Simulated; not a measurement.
A 71-atom cell of N vacancy + O on the N site in epsilon TaN, charge 0, off equilibrium (a step of a relaxation). Method: PBE, PAW (plane waves to 420 eV). 4×4×4 Γ-centred k-points, no spin polarisation. The relaxation began from host sites. No random moves were made, so the site's symmetry is held.

```
71
Lattice="10.455 0.000 0.000 -5.227 9.054 0.000 0.000 0.000 8.764" Properties=species:S:1:pos:R:3 pbc="T T T"
Ta    -0.096     0.166     0.037
Ta     0.013     2.999     1.425
Ta     2.592     1.507     1.461
N      1.977     0.005     0.004
N      1.583     2.745    -0.007
Ta    -0.001     0.002     2.862
Ta     0.026     3.058     4.420
Ta     2.614     1.498     4.379
O     -1.037     1.797     2.967
N      2.042    -0.011     2.916
N      1.569     2.737     2.929
Ta    -0.020     0.035     5.885
Ta     0.009     2.991     7.297
Ta     2.599     1.500     7.305
N     -1.043     1.806     5.809
N      2.037    -0.004     5.845
N      1.607     2.748     5.840
Ta    -2.573     4.457    -0.004
Ta    -2.625     7.540     1.451
Ta    -0.005     6.029     1.454
N     -3.612     6.257     0.000
N     -0.523     4.503    -0.011
N     -1.030     7.278     0.001
Ta    -2.615     4.529     2.914
Ta    -2.612     7.544     4.382
Ta    -0.004     6.030     4.378
N     -3.640     6.305     2.921
N     -0.561     4.506     2.915
N     -1.026     7.280     2.914
Ta    -2.610     4.521     5.852
Ta    -2.627     7.545     7.313
Ta     0.003     6.044     7.312
N     -3.637     6.299     5.844
N     -0.559     4.540     5.858
N     -1.031     7.276     5.848
Ta     5.232    -0.004     0.002
Ta     5.236     3.019     1.454
Ta     7.851     1.488     1.425
N      4.195     1.770     0.005
N      7.286     0.002    -0.007
N      6.816     2.705    -0.011
Ta     5.245    -0.002     2.920
Ta     5.235     3.019     4.378
Ta     7.793     1.506     4.420
N      4.206     1.771     2.914
N      7.300     0.010     2.929
N      6.833     2.739     2.915
Ta     5.226    -0.004     5.841
Ta     5.218     3.019     7.312
Ta     7.860     1.488     7.297
N      4.201     1.775     5.844
N      7.271    -0.017     5.840
N      6.802     2.754     5.858
Ta     2.615     4.521     0.002
Ta     2.627     7.563     1.461
Ta     5.237     6.043     1.451
N      1.597     6.306     0.005
N      4.667     4.531     0.001
N      4.235     7.344     0.004
Ta     2.606     4.510     2.920
Ta     2.623     7.539     4.379
Ta     5.227     6.034     4.382
N      1.591     6.297     2.914
N      4.663     4.529     2.914
N      4.216     7.279     2.916
Ta     2.617     4.526     5.841
Ta     2.629     7.553     7.305
Ta     5.234     6.048     7.313
N      1.589     6.303     5.844
N      4.669     4.531     5.848
N      4.212     7.287     5.845
```

### Question
Which atoms (counted from 1) feel the largest forces, and how much energy is released by the end of this relaxation?

### Answer

```tsv
atom	Fx	Fy	Fz	size (eV/Å)
Ta6	-0.09	0.16	0.94	0.95
Ta12	0.04	-0.08	-0.66	0.67
Ta1	0.13	-0.23	-0.37	0.46
Ta7	-0.22	-0.19	-0.32	0.43
Ta44	0.27	0.10	-0.32	0.43
Ta18	-0.20	0.35	0.01	0.40
```
Relaxation lowers the energy by 0.10 eV.
